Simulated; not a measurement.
A user runs the unnamed code on Al (Fm-3m, 1 atom in the cell) and asks whether the run is sound. The aim is a self-consistent single point with DFT, PBE, plane waves, PAW files.

Cell that was meant: a = 2.8274 Å, b = 2.8274 Å, c = 2.8274 Å, α = 60.00°, β = 60.00°, γ = 60.00°.

Part of the input:

Unnamed-code input:
```yaml
  atoms:
    - { symbol: Al, position: [0.000000, 0.000000, 0.000000] }
kpoints:
  mp_grid: { grid: [3, 3, 3] }
hamiltonian:
  xc: pbe
  pseudopotentials: { paw: { folder: ./paw }, kind: paw }
scf:
  occupations: { method: fermi_dirac, width: 0.001 }
output:
  forces: true
  eigenvalues: true
```

Output (repeated stretches shortened):

```
WARN basis.ecutwfc = 420 eV, the default
Pseudopotentials: kind: paw
Pseudopotential: Al, paw, valence charge 3
   [... lines left out ...]
Bands: 6, of which v1, the nominal top of the filled ones, is band 2 counted from 1 (1 counted from 0)
Symmetry: 48 space group operations
Space group: Fm-3m (ITA 225), of the structure as read, at distance tolerance 2.5e-5 Å
k-points: 4 of 27
Initial density: superposition of atomic densities (chi_scale 0.1, normalization cell)
Initial wavefunctions: pseudopotential atomic-orbital guess
Eigensolver: davidson
Functional: x = pbe(κ = 0.804, μ = 0.2195149727645171), c = pbe(β = 0.06672455060314922)
SCF iter   1: F=—  HF=-536.961096 eV  |F-HF|=—  |Δ(HF+E_count)|=         —  Δρ=2.90e-2  dr2=1.31e-1  ethr=3.10e-3  ⟨swp⟩=4.8  Hψ=206  notcnv=0
all-band conjugate gradients solve this SCF's bands
preconditioner: auto → none
SCF iter   2: F=—  HF=-536.931119 eV  |F-HF|=—  |Δ(HF+E_count)|=   3.00e-2  Δρ=1.43e-2  dr2=3.18e-2  ethr=3.10e-3  ⟨swp⟩=1.5  Hψ=60  notcnv=0
SCF iter   3: F=—  HF=-536.915776 eV  |F-HF|=—  |Δ(HF+E_count)|=   1.53e-2  Δρ=2.60e-4  dr2=1.13e-5  ethr=1.06e-3  ⟨swp⟩=1.0  Hψ=21  notcnv=0  defer=3
SCF iter   4: F=—  HF=-536.915755 eV  |F-HF|=—  |Δ(HF+E_count)|=   2.05e-5  Δρ=2.02e-5  dr2=5.02e-8  ethr=3.33e-9  ⟨swp⟩=15.5  Hψ=188  notcnv=0
SCF iter   5: F=-536.915755 eV  HF=-536.915755 eV  |F-HF|=1.26e-10  |Δ(HF+E_count)|=   1.62e-8  Δρ=1.82e-6  dr2=2.64e-10  ethr=1.67e-9  ⟨swp⟩=2.0  Hψ=69  notcnv=0
SCF 1 converged in 5 iterations: F = -536.915755 eV  dr2 = 2.64e-10
Stability not checked: this state was not tested for a lower state beside it, because too few of the mixer's solves of this state at the end of the SCF gave a …
Free energy (F): -536.915755 eV
Internal energy: -536.915420 eV  (E = F + TS)
E sigma→0 (E₀):  -536.915588 eV
Entropy (-TS):   -0.000335 eV (-0.335 meV/atom)
Fermi energy:    8.725048 eV
--- Forces (eV/Å), atoms counted from 1 ---
  atom   1  Al    -0.00000000    -0.00000000     0.00000000
--- Stress (GPa, compression-positive) ---
        1.957250       0.000000       0.000000
       -0.000000       1.957250      -0.000000
        0.000000       0.000000       1.957250
  P = ⅓ Tr σ = 1.9573 GPa (19.573 kbar)
  The stress holds the Pulay correction. Without it, at fixed plane waves, as pw.x and ABINIT print it: P = 1.9164 GPa
```

### Question
Can these results be used? Check the input.

### Answer
The run is not sound. The fault is a very narrow smearing on a coarse mesh in a metal. With few k-points and almost sharp occupations, levels near the Fermi level switch between full and empty, and the Fermi surface is badly sampled. To fix it, use a denser mesh with a moderate width. The run converged in 5 iterations without an error; against the sound input the free energy rises by 598 meV/atom and the pressure goes from 2.75 to 1.96 GPa.

The sound input it was made from differs as follows (other fixes are possible):
```diff
-  mp_grid: { grid: [3, 3, 3] }
+  mp_grid: { grid: [11, 11, 11] }
-  occupations: { method: fermi_dirac, width: 0.001 }
+  occupations: { method: fermi_dirac, width: 0.1 }
```

With that input, the run converged in 5 iterations: free energy E − TS (on the zero of these files) -537.5138 eV; Fermi level (on the code's own zero) 8.28 eV; pressure 2.75 GPa (DFT, PBE, plane waves, PAW files).

On the sound input: the starting cell comes from a database of computed structures (which also holds hypothetical and non-ambient phases and stackings), without a prior relaxation at this level. Its lattice was rescaled by a random factor within 2.5 % of one. The unnamed code's pressure includes its estimate of the finite-basis (Pulay) stress.
